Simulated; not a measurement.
Starting structure for the (111)A surface of zinc-blende InP, In-terminated, 2x2 with 1 H on 4 top atoms (bottom of the slab: 3 H on 4 bottom sites).

```yaml
crystal:
  lattice:
    - [8.42871, 0.00000, 0.00000]
    - [-4.21436, 7.29948, 0.00000]
    - [0.00000, 0.00000, 30.50000]
  atoms:
    - { symbol: P, position: [0.00000, 0.00000, 0.31093] }
    - { symbol: P, position: [0.50000, 0.00000, 0.31093] }
    - { symbol: P, position: [0.00000, 0.50000, 0.31093] }
    - { symbol: P, position: [0.50000, 0.50000, 0.31093] }
    - { symbol: In, position: [0.33333, 0.16667, 0.33913] }
    - { symbol: In, position: [0.83333, 0.16667, 0.33913] }
    - { symbol: In, position: [0.33333, 0.66667, 0.33913] }
    - { symbol: In, position: [0.83333, 0.66667, 0.33913] }
    - { symbol: P, position: [0.33333, 0.16667, 0.42375] }
    - { symbol: P, position: [0.83333, 0.16667, 0.42375] }
    - { symbol: P, position: [0.33333, 0.66667, 0.42375] }
    - { symbol: P, position: [0.83333, 0.66667, 0.42375] }
    - { symbol: In, position: [0.16667, 0.33333, 0.45195] }
    - { symbol: In, position: [0.66667, 0.33333, 0.45195] }
    - { symbol: In, position: [0.16667, 0.83333, 0.45195] }
    - { symbol: In, position: [0.66667, 0.83333, 0.45195] }
    - { symbol: P, position: [0.16667, 0.33333, 0.53657] }
    - { symbol: P, position: [0.66667, 0.33333, 0.53657] }
    - { symbol: P, position: [0.16667, 0.83333, 0.53657] }
    - { symbol: P, position: [0.66667, 0.83333, 0.53657] }
    - { symbol: In, position: [0.00000, 0.00000, 0.56477] }
    - { symbol: In, position: [0.50000, 0.00000, 0.56477] }
    - { symbol: In, position: [0.00000, 0.50000, 0.56477] }
    - { symbol: In, position: [0.50000, 0.50000, 0.56477] }
    - { symbol: P, position: [0.00000, 0.00000, 0.64939] }
    - { symbol: P, position: [0.50000, 0.00000, 0.64939] }
    - { symbol: P, position: [0.00000, 0.50000, 0.64939] }
    - { symbol: P, position: [0.50000, 0.50000, 0.64939] }
    - { symbol: In, position: [0.33333, 0.16667, 0.67759] }
    - { symbol: In, position: [0.83333, 0.16667, 0.67759] }
    - { symbol: In, position: [0.33333, 0.66667, 0.67759] }
    - { symbol: In, position: [0.83333, 0.66667, 0.67759] }
    - { symbol: H, position: [0.00000, 0.00000, 0.26372] }
    - { symbol: H, position: [0.50000, 0.00000, 0.26372] }
    - { symbol: H, position: [0.00000, 0.50000, 0.26372] }
    - { symbol: H, position: [0.33333, 0.16667, 0.73628] }
```

These are PBE (plane waves to 420 eV, PAW) values and carry that method's errors.

Slab: 36 atoms, 14.4 Å thick at the start with caps and adatoms; k 3x3x1, smearing 0.025 eV, dipole-corrected; 8 atoms held, the rest relaxed; start symmetry kept, larger cells not searched; no spin (in PBE a spin-polarised start ends 0.12 eV a cell lower), no spin-orbit, no U. Held atoms (counted from 1): 9, 10, 11, 12, 13, 14, 15, 16.

Question: Which atoms move most when this structure relaxes, how far, and what energy is gained?

Answer: the energy falls by 0.76 eV. In PBE it lies 0.03 eV a 1x1 cell over the lowest computed structure of the same composition (2x2 with 1 H on 4 top atoms, spin-polarised start). Moves over a fifth of the largest (Å, atoms counted from 1):

| atom | Δx | Δy | Δz |
|---|---|---|---|
| In30 | 0.00 | 0.04 | -0.58 |
| P4 | 0.00 | 0.00 | -0.34 |
| H35 | 0.00 | -0.03 | 0.19 |
| In5 | 0.00 | 0.19 | 0.00 |
| In7 | 0.16 | -0.09 | 0.00 |
| In8 | -0.16 | -0.09 | 0.00 |
| H33 | -0.03 | 0.01 | 0.19 |
| H34 | 0.03 | 0.01 | 0.19 |
| P3 | 0.00 | 0.03 | 0.18 |
| P1 | 0.03 | -0.02 | 0.17 |
| P2 | -0.03 | -0.02 | 0.17 |
| In31 | 0.07 | 0.02 | 0.16 |
| In32 | -0.07 | 0.02 | 0.16 |
| In29 | 0.00 | 0.08 | 0.15 |
| P27 | 0.00 | 0.10 | 0.07 |

Path of the relaxation:

```csv
step,E − E_final (eV)
1,0.758
3,0.212
4,0.200
6,0.117
7,0.062
9,0.019
11,0.003
13,0.000
```
